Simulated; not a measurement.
End structure of Pt on the (100) surface of silicon (2x1 dimers with OH on every atom; a constructed slab, bottom: dihydride, held), one in a cell of 60 Å², started at the site 'top H':

```
CELL_PARAMETERS angstrom
      7.73575     0.00000     0.00000
      0.00000     7.73575     0.00000
      0.00000     0.00000    32.00000
ATOMIC_POSITIONS crystal
  Si 0.25000 0.00000 0.33241
  Si 0.25000 0.50000 0.33241
  Si 0.75000 0.00000 0.33241
  Si 0.75000 0.50000 0.33241
  Si 0.25000 0.25000 0.37515
  Si 0.25000 0.75000 0.37515
  Si 0.75000 0.25000 0.37515
  Si 0.75000 0.75000 0.37515
  Si 0.99820 0.25000 0.41774
  Si 0.99820 0.75000 0.41774
  Si 0.50181 0.25000 0.41772
  Si 0.50181 0.75000 0.41772
  Si 0.99580 0.00000 0.46039
  Si 0.99580 0.50000 0.46039
  Si 0.50428 0.00000 0.46036
  Si 0.50428 0.50000 0.46036
  Si 0.25007 0.00000 0.50055
  Si 0.25040 0.50000 0.50054
  Si 0.74987 0.00000 0.50542
  Si 0.74967 0.50000 0.50543
  Si 0.24912 0.24999 0.54222
  Si 0.24912 0.75001 0.54222
  Si 0.74984 0.24993 0.54913
  Si 0.74984 0.75007 0.54913
  Si 0.01130 0.25038 0.58860
  Si 0.01130 0.74962 0.58860
  Si 0.48803 0.25173 0.58867
  Si 0.48803 0.74827 0.58867
  Si 0.08354 0.00000 0.62754
  Si 0.09019 0.50000 0.62716
  Si 0.39974 0.00000 0.62513
  Si 0.40403 0.50000 0.62734
  H  0.39698 0.00000 0.30280
  H  0.39698 0.50000 0.30280
  H  0.10302 0.00000 0.30280
  H  0.10302 0.50000 0.30280
  H  0.89698 0.00000 0.30280
  H  0.89698 0.50000 0.30280
  H  0.60302 0.00000 0.30280
  H  0.60302 0.50000 0.30280
  O  0.99944 0.00000 0.67526
  O  0.00930 0.50000 0.67573
  H  0.09862 0.00000 0.69679
  H  0.09479 0.50000 0.69796
  O  0.48385 0.00000 0.67592
  O  0.45755 0.50000 0.67799
  H  0.60764 0.00000 0.68183
  H  0.57923 0.50000 0.68537
  Pt 0.33635 0.00000 0.72682
```

Slab: 49 atoms, 12.6 Å thick at the start with caps and adatoms under the adsorbate (thin: gaps and levels are the slab's own); k 3x3x1, smearing 0.01 eV, dipole-corrected; 24 atoms held, the rest relaxed; start symmetry kept, larger cells not searched; spin-polarised, no spin-orbit, no U, no dispersion correction. The starting moment vanished. At the end it is bonded to O. In PBE it is, or lies within 0.03 eV of, the lowest of the starts that converged.

A negative adsorption energy means that the adsorbate is more stable on the surface than in its reference.

Task: Estimate the adsorption energy against an atom of fcc Pt that PBE returns for this input.

Result: 4.32 eV

Task: Predict the change of the step from the bottom to the top vacuum level, against the clean slab from PBE.

Result: 0.41 eV
